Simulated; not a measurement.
A working input for Y₃Si₃Ni (P1, 7 atoms in the cell) (DFT, PBEsol, plane waves, PAW files made with PBE):

Input:
```yaml
crystal:
  lattice:
    - [-1.954240, 2.072080, 8.714930]
    - [1.954240, -2.072080, 8.714930]
    - [1.954240, 2.072080, -8.714930]
  atoms:
    - { symbol: Y, position: [0.187734, 0.683056, 0.505573] }
    - { symbol: Y, position: [0.810735, 0.318402, 0.498205] }
    - { symbol: Y, position: [-0.004692, -0.009589, -0.013629] }
    - { symbol: Si, position: [0.359185, 0.850878, 0.499866] }
    - { symbol: Si, position: [0.632940, 0.143033, 0.501266] }
    - { symbol: Si, position: [0.440708, 0.440791, -0.000009] }
    - { symbol: Ni, position: [0.573371, 0.573411, 0.008728] }
basis:
  ecutwfc: 420.0
kpoints:
  mp_grid: { grid: [5, 5, 7] }
hamiltonian:
  xc: pbesol
  pseudopotentials: { paw: { folder: ./paw }, kind: paw }
scf:
  occupations: { method: gaussian, width: 0.05 }
output:
  forces: true
  eigenvalues: true
  stress: true
```

The run converged in 10 iterations: free energy E − TS (on the zero of these files) -19060.7209 eV; Fermi level (on the code's own zero) 10.84 eV; pressure -1.88 GPa; largest force (vector length) 0.322 eV/Å. Each of these slips is then made, one at a time:

(1)
```diff
+  convergence: { dr2_threshold: 1.0e-01 eV }
```

(2)
fractional positions typed under position_ang

**Question.** Predict the outcome of each change.

**Answer.** 
(1) A convergence threshold that is too loose. The run converged in 6 iterations, and against the sound input the free energy hardly moves (within 1 meV/atom), the pressure moves little (-1.88 to -1.89 GPa) and the largest force stays at 0.322 eV/Å. The full log also holds (shortened here): “iter 5 did not close the SCF: its close was put off for the readings that it lacked (scf_convergence_deferred on its scf_iter line)”.

(2) Fractional and Cartesian coordinates mixed up. The program stopped before any SCF iteration.
```
SCF: the overlap matrix is not positive definite, so this SCF or pass stopped before solving anything: energies and bands computed with it would not be physical. With PAW pseudopotential files every eigenvalue of that matrix must be above 0; at 88 of 88 k-points the lowest is not, and the worst, at k-point 24 (counted from zero), is -1.5e-1 (as com [...]
```

The starting cell comes from a database of computed structures (which also holds hypothetical and non-ambient phases and stackings), without a prior relaxation at this level. Its atoms were displaced at random from the sites of space group no. 44. Spin polarisation is off. The program's pressure includes its estimate of the finite-basis (Pulay) stress.

Left out of this page: 1 run of the series stopped by limits of time or memory; 4 runs of the series outside the window shown, repeating another row's setting, or not comparable.
